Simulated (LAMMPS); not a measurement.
Segregation of Cu to boundaries in Ni (fcc) at 0 K.

Model: classical force field (static), pair style eam/alloy, file CuNi.eam.alloy, run in LAMMPS.

```csv
boundary,strongest binding,binding sites,boundary energy
Σ11 symmetric tilt [1-10] (332),-0.08 eV,27 %,0.965 J/m²
Σ17 symmetric tilt [001] (410),-0.25 eV,33 %,1.21 J/m²
Σ17 symmetric tilt [1-10] (223),-0.08 eV,27 %,0.894 J/m²
Σ21 symmetric tilt [111] (4-51),-0.12 eV,[?],[?]
Σ27 symmetric tilt [1-10] (552),-0.16 eV,33 %,1.15 J/m²
Σ39 symmetric tilt [111] (5-72),-0.20 eV,43 %,1.18 J/m²
tilt [11-2] (5-12),-0.10 eV,27 %,0.939 J/m²
tilt [11-2] (4-21),-0.12 eV,[?],0.798 J/m²
Σ89 symmetric tilt [001] (850),-0.16 eV,35 %,1.12 J/m²
```

**Question.** Fill in the missing entries.

**Answer.** 
- Σ21 symmetric tilt [111] (4-51), binding sites: 37 %
- Σ21 symmetric tilt [111] (4-51), boundary energy: 1.08 J/m²
- tilt [11-2] (4-21), binding sites: 7 %
